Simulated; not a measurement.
We consider BaN (model structure, started from the ZnS type, F-43m, No. 216, 2 atoms in the cell), described by LDA (plane waves, PAW).

Settings: plane-wave cutoff 520 eV, 16×16×16 k mesh, Fermi–Dirac smearing 0.05 eV, scalar-relativistic PAW data made under PBE, no spin polarisation.

Cell (relaxed at this level):

```
BaN
1.0
    0.00000     2.94286     2.94286
    2.94286     0.00000     2.94286
    2.94286     2.94286     0.00000
Ba N
1 1
Cartesian
  0.00000   0.00000   0.00000
  4.41429   4.41429   4.41429
```

**Question.** Estimate the bulk modulus B0 that the calculation returns.

**Answer.** 
bulk modulus B0: 47.7 GPa

The run finds no gap. It was held non-magnetic; with an odd number of electrons and a hole in the N 2p bands, a ferromagnetic state may lie lower and was not tried.

Note: the bulk modulus is −V dP/dV from two relaxed cells at ±2 % in volume; the relaxation could raise the start's symmetry but not lower it, so the cell can be a saddle point.

Spin–orbit coupling is not included; it can open a gap where bands touch, and shift volumes and moduli.

The computed numbers hold no vibrational or temperature effects.

Computing time of the first cell relaxation, without the two cells at ±2 %: about 60 core-seconds (a rough figure).

A model structure was made by putting elements into a prototype or built by hand; it is no filed structure, need not be a known phase, and can be a saddle point held by its symmetry.
